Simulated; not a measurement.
A computed series for MgI2: response to strain

Consider MgI2 in the CdI2 type structure (space group P-3m1, No. 164; a = 4.060 Å, c = 6.580 Å; layered, stacked along the Cartesian z axis). Axes: x lies along a and z along c of the hexagonal cell.

Strains are applied to the cell and any free atomic positions relax; under biaxial strain the out-of-plane vector relaxes too.

Method: PBEsol-D3(BJ), without spin-orbit coupling.

Notes on the quantities. in-plane stress: mean in-plane stress (compression positive).

```tsv
variant	in-plane stress	volume per atom
base	–	31.31 Å³
biaxial strain −3.00 %, plane normal [001], relaxed out of plane	(withheld)	(withheld)
biaxial strain −2.50 %, plane normal [001], relaxed out of plane	+1.8 GPa	30.20 Å³
biaxial strain −2.00 %, plane normal [001], relaxed out of plane	+1.4 GPa	(withheld)
biaxial strain −1.50 %, plane normal [001], relaxed out of plane	+1.0 GPa	30.65 Å³
biaxial strain −0.50 %, plane normal [001], relaxed out of plane	+0.3 GPa	31.08 Å³
biaxial strain +1.00 %, plane normal [001], relaxed out of plane	-0.6 GPa	31.74 Å³
biaxial strain +1.50 %, plane normal [001], relaxed out of plane	(withheld)	31.95 Å³
biaxial strain +2.00 %, plane normal [001], relaxed out of plane	-1.1 GPa	32.16 Å³
biaxial strain +3.00 %, plane normal [001], relaxed out of plane	-1.6 GPa	32.57 Å³
```

Problem. What belongs in the blanks?

Solution. 
- biaxial strain −3.00 %, plane normal [001], relaxed out of plane, in-plane stress: +2.2 GPa
- biaxial strain −3.00 %, plane normal [001], relaxed out of plane, volume per atom: 29.98 Å³
- biaxial strain −2.00 %, plane normal [001], relaxed out of plane, volume per atom: 30.43 Å³
- biaxial strain +1.50 %, plane normal [001], relaxed out of plane, in-plane stress: -0.9 GPa

No phonon test of stability was made.
